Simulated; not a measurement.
Consider K in the bcc (W type) structure (space group Im-3m, No. 229; a = 5.344 Å).

The other end (x = 1) is Li in the bcc (W type) structure (space group Im-3m, No. 229): 21.03 Å³/atom, gap zero.

Level of theory: r2SCAN (PAW, no spin-orbit coupling).

Base values:

The volume per atom is 76.31 Å³.

One thing is altered: Li replaces 66.7 % of the K, ordered in a cell of 3 atoms (starting symmetry P-3m1) and fully relaxed.

Tabulated Pauling electronegativity and covalent radius: K 0.82, 2.03 Å; Li 0.98, 1.28 Å.

Starting cell:

```yaml
crystal:
  lattice:
    - [-2.14461, 2.14461, 2.14461]
    - [-4.28922, -4.28922, 0.00000]
    - [4.28922, 0.00000, 4.28922]
  atoms:
    - { symbol: Li, position: [0.00000, 0.00000, 0.00000] }
    - { symbol: K, position: [0.66667, 0.33333, 0.66667] }
    - { symbol: Li, position: [0.33333, 0.66667, 0.33333] }
```

Q: How does this affect the volume per atom?

A: The volume per atom decreases by 39.67 Å³ (76.31 Å³ → 36.64 Å³).

These are small ordered cells, not random alloys; other orderings at the same x differ. No phonon test of stability was made.
